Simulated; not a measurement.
Consider Sb (space group I4_132, No. 214; a = 7.982 Å; a hypothetical phase, not in the database extracts checked; relaxed with 0.1 eV smearing). Axes: x, y, z lie along the cube axes.

The values are results of Kohn–Sham DFT with the PBEsol functional, run with PAW and 420 eV plane waves, no spin-orbit coupling, not measurements.

Now apply this change: strain tensor (xx, yy, zz, yz, xz, xy) = (−0.30, +0.54, −3.46, +0.65, +0.51, +0.23) %; the atoms relax in the strained cell and slide off the I4_132 sites into a distorted structure of lower energy (P1; each atom has three neighbours at 2.93 to 3.02 Å, against 2.82 Å in the base).

Question: Predict the new stress, valence-band top at Γ and valley order.

Answer: The stress (xx, yy, zz, yz, xz, xy; compression positive) amounts to (-2.5, -3.0, -2.8, -0.1, 0.0, 0.0) GPa; the valence-band top at Γ (three highest levels, from the VBM) amounts to 0.00, -1.14, -1.58 eV; the valley order (the lowest conduction-band minima on the path, energy above the VBM, named in the base's zone) is H along [001] 0.39 eV; N along [110] 0.41 eV; N along [1-10] 0.41 eV; N along [101] 0.41 eV.

Spin-orbit coupling, missing from the scalar runs, can matter with Sb. The levels and masses belong to the bands next to the band gap. Under strain tensor (xx, yy, zz, yz, xz, xy) = (−0.30, +0.54, −3.46, +0.65, +0.51, +0.23) % the cell ends below the base's energy: the atoms slid into a distortion, so the base is not the lowest-energy structure at this level; whether it is a local minimum was not tested. The stress and levels are those of the distorted structure, not an elastic response of the base.
